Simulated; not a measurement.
The starting structures come from a database of crystals and need not be the phases stable at ambient conditions.

By PBEsol, the system below comes out a metal.

Number of open channels of spin up (imposed ferromagnetic order) at the Fermi level over the two-dimensional zone of TiCo$_{3}$ (P6_3/mmc, not sure to be the ambient phase, 8 atoms a cell, 11.7 Å³ an atom, -7 GPa at this level), current along the normal of (110), in fractions of the in-plane reciprocal vectors; no spin-orbit coupling.

The numbers are results of PBEsol (plane waves, PAW), not measurements.

```
|9595000000000000000595|
|9995500000000000005599|
|9999900000000000009999|
|9999990000000000099999|
|9999999500050005999999|
|9999999550555055999999|
|9999999500050005999999|
|9999990000000000099999|
|9999900000000000009999|
|9995500000000000005599|
|9595000000000000000595|
|0999000000000000000999|
```
Scale: ten equal steps from 0 (start of '0') to 2 (end of '9'), in the order '0123456789'; x runs from -0.500 to 0.455, y from -0.500 (bottom) to 0.417 (top).

Q: The cell's area is 36.99 Å². Estimate the mean number of channels and the conductance per area of one spin.

A: Mean 0.88 channels, 51 % of the zone closed; G/A = 3.874 × 10⁻⁵ S × 0.88 / 36.99 Å² = 0.092 × 10¹⁵ S/m².
